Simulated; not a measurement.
Start from BN in the wurtzite structure (space group P6_3mc, No. 186; a = 2.5410 Å, c = 4.2033 Å). Axes: x lies along a and z along c of the hexagonal cell.

All numbers come from PBEsol, without spin-orbit coupling.

Now apply this change: uniaxial strain ε_xx = −3.00 %, all other strain components held at zero, atoms relaxed at fixed cell.

Q: Predict the stress tensor and what it implies for the stiffness.

A: Stress of the strained cell less that of the base (GPa, compression positive):
```
  31.28    0.00    0.00
   0.00    4.48    0.00
   0.00    0.00    1.89
```

Then −Δσ_ii/ε with ε = -0.0300 gives secant stiffness values (nonlinear terms included at this strain): C11 ≈ 1040 GPa, C12 ≈ 149 GPa and C13 ≈ 63 GPa.

As a check, the harmonic strain energy −½ V₀ Δσ:ε is 17 meV/atom; the computed energy rise is 17 meV/atom.

No phonon test of stability was made.
